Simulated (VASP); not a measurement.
# KCl: transverse stress against strain

KCl (rock salt, Fm-3m, 30.535 Å³/atom and stress up to 0.03 GPa in the relaxed cell, cube axes along x, y and z) under an equal strain ε along x and y, with z held. PBEsol in VASP (plane waves, PAW), 480 eV, 8×8×8 Γ-centred mesh, Gaussian smearing 0.05 eV; ions are relaxed, or left where forces stay under 0.02 eV/Å, within the symmetry of each cell. Stress is positive for a compressed cell.

Here s stands for strain and y for stress zz.

```
strain (%)  stress zz (GPa)
----------  ---------------
-1.50                  0.16
-1.00                  0.09
-0.50                  0.03
0.00                  -0.03
0.50                  -0.09
1.00                  -0.15
1.50                  -0.21
3.00                      ?
```

Fit y of the 7 rows that show it with a straight line. Means: s 0, y -0.029. About the means, the sum of products is -0.85500 and the sum of squares of s is 7.0000; the slope is their ratio. Least squares gives y = -0.029 - 0.1221·s. Residuals (row less fit): 0.006, -0.003, -0.002, -0.001, 0.000, 0.001, 0.002; standard error 0.003 (degrees of freedom: 5). The slope gives the elastic constant 2C12 = 12.2 ± 0.1 GPa (± standard error of the fit, which holds the terms cut off).

Predict the withheld y at s = 3.00 from the fit, and compare with the calculation.

y = -0.029 - 0.1221 × 3.0 = -0.395 GPa. The calculation gives -0.38 GPa, 0.015 GPa above the prediction (2.8 % of the range of y in the table). The row lies outside the fitted rows, so this is an extrapolation. The scatter of the fitted rows lies at the last printed digit.

Rows are the converged runs of the series near zero and its far end, less any whose ions stayed unrelaxed beside relaxed ones; series whose fitted rows scatter by over a few per cent of the range, as at a crossing or softening among them, aren't shown in this form. Most that stay on the fit to the last digits aren't either.
